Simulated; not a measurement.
# GaSe with two functionals, biaxial strain +1.48 %, plane normal [001], relaxed out of plane

Base system: GaSe in the beta-GaS type structure (space group P6_3/mmc, No. 194; a = 3.769 Å, c = 15.964 Å; layered, stacked along the Cartesian z axis). Axes: x lies along a and z along c of the hexagonal cell.

(Cell as relaxed with PBE-D3(BJ).)

Levels (PAW, earlier PAW set): PBE-D3(BJ) (420 eV, without spin-orbit coupling); r2SCAN+rVV10 (500 eV, no SOC).

Each level relaxes its own structure.

```csv
base,PBE-D3(BJ),r2SCAN+rVV10
volume per atom,24.55 Å³,24.57 Å³
lattice parameter a,3.769 Å,3.753 Å
band gap,0.87 eV,1.47 eV
```

Modification: tensile biaxial strain of 1.48 % in the plane normal to [001], as in epitaxy on a mismatched substrate; the out-of-plane cell vector and the atoms relax.

| quantity | PBE-D3(BJ) | r2SCAN+rVV10 |
|---|---|---|
| mean in-plane stress (compression positive) | -1.5 GPa | (withheld) |
| hole mass | 0.061 mₑ out of plane, 1.2 mₑ in plane (at Γ) | (withheld) |
| shortest interatomic distance | 2.447 Å | (withheld) |
| band gap | 0.53 eV | (withheld) |

Task: What does r2SCAN+rVV10 give?

Result: 
- mean in-plane stress (compression positive), r2SCAN+rVV10: -1.7 GPa
- hole mass, r2SCAN+rVV10: 0.11 mₑ out of plane, 1.5 mₑ in plane (at Γ)
- shortest interatomic distance, r2SCAN+rVV10: 2.434 Å
- band gap, r2SCAN+rVV10: 1.11 eV

PBE-D3(BJ)'s in-plane stress lies 0.2 GPa above r2SCAN+rVV10's; PBE-D3(BJ)'s shortest interatomic distance lies 0.013 Å above r2SCAN+rVV10's (0.5 %); PBE-D3(BJ)'s band gap lies 0.574 eV below r2SCAN+rVV10's. Neither level is exact; r2SCAN+rVV10 is the comparison here, not a measurement.

Masses are band curvatures over ±0.01 Å⁻¹ around the edge. Stability against distortions was not tested.
